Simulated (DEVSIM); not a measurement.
Device: Pd/Ta2O5/n-Ge capacitor, at 400 K.

| layer (left to right) | material | thickness (nm) | Nd (cm⁻³) |
|---|---|---|---|
| 1 | Ta2O5 | 28.0 | - |
| 2 | Ge | 17000 | 1.2e15 |

Metal gate on the left, work function 5.2 eV. Fixed charge at the semiconductor interface -7.5e11 cm⁻² (in units of +e); no interface traps.

This is a model device: material constants are rounded textbook-type values typed into the input, and sizes, dopings and lifetimes were drawn at random. Values at 300 K; Nc and Nv go as T^1.5, mobilities as T to minus their exponent, the gap by Varshni's rule with the affinity fixed.

| parameter | Ta2O5 | Ge |
|---|---|---|
| gap (eV) | 4.4 | 0.664 |
| affinity (eV) | 3.3 | 4 |
| permittivity | 24 | 16 |
| Nc (cm⁻³) | - | 1.04e19 |
| Nv (cm⁻³) | - | 6e18 |
| Varshni α (eV/K) | - | 0.000477 |
| Varshni β (K) | - | 235 |

Simulated with DEVSIM: 1D Poisson equation in equilibrium, Boltzmann statistics, complete ionisation; no quantum confinement or tunnelling. Metal contacts follow the ideal Schottky-Mott rule: no Fermi-level pinning, no interface dipoles.

Q: Tabulate band edges, carrier densities and field at 1.95 V on the gate.

A: Energies count from the Fermi level of the right contact; mesh points crowd at the junctions.

| x (μm) | Ec (eV) | Ev (eV) | n (cm⁻³) | p (cm⁻³) | field (V/cm) |
|---|---|---|---|---|---|
| 0.000 | -0.050 | -4.450 | < 1e2 | < 1e2 | 270000 |
| 0.001951 | 0.003 | -4.397 | < 1e2 | < 1e2 | 270000 |
| 0.006901 | 0.137 | -4.263 | < 1e2 | < 1e2 | 270000 |
| 0.01772 | 0.429 | -3.971 | < 1e2 | < 1e2 | 270000 |
| 0.02593 | 0.651 | -3.749 | < 1e2 | < 1e2 | 270000 |
| 0.02795 | 0.706 | -3.695 | < 1e2 | < 1e2 | 270000 |
| 0.02974 | 0.048 | -0.577 | 4.0e18 | 5.0e11 | 180000 |
| 0.03808 | 0.126 | -0.498 | 4.1e17 | 4.9e12 | 56000 |
| 0.05792 | 0.191 | -0.433 | 6.2e16 | 3.3e13 | 21000 |
| 0.1128 | 0.254 | -0.370 | 1.0e16 | 2.0e14 | 6500 |
| 0.2644 | 0.297 | -0.327 | 2.9e15 | 7.0e14 | 1100 |
| 0.9486 | 0.307 | -0.317 | 2.1e15 | 9.5e14 | ≈ 0 |
| 2.575 | 0.307 | -0.317 | 2.1e15 | 9.5e14 | ≈ 0 |
| 7.072 | 0.307 | -0.317 | 2.1e15 | 9.5e14 | ≈ 0 |
| 14.34 | 0.307 | -0.317 | 2.1e15 | 9.5e14 | ≈ 0 |
| 16.06 | 0.307 | -0.317 | 2.1e15 | 9.5e14 | ≈ 0 |
| 16.67 | 0.307 | -0.317 | 2.1e15 | 9.5e14 | ≈ 0 |
| 16.90 | 0.307 | -0.317 | 2.1e15 | 9.5e14 | ≈ 0 |
| 17.00 | 0.307 | -0.317 | 2.1e15 | 9.5e14 | ≈ 0 |
| 17.02 | 0.307 | -0.317 | 2.1e15 | 9.5e14 | ≈ 0 |
| 17.02 | 0.307 | -0.317 | 2.1e15 | 9.5e14 | ≈ 0 |
| 17.03 | 0.307 | -0.317 | 2.1e15 | 9.5e14 | ≈ 0 |
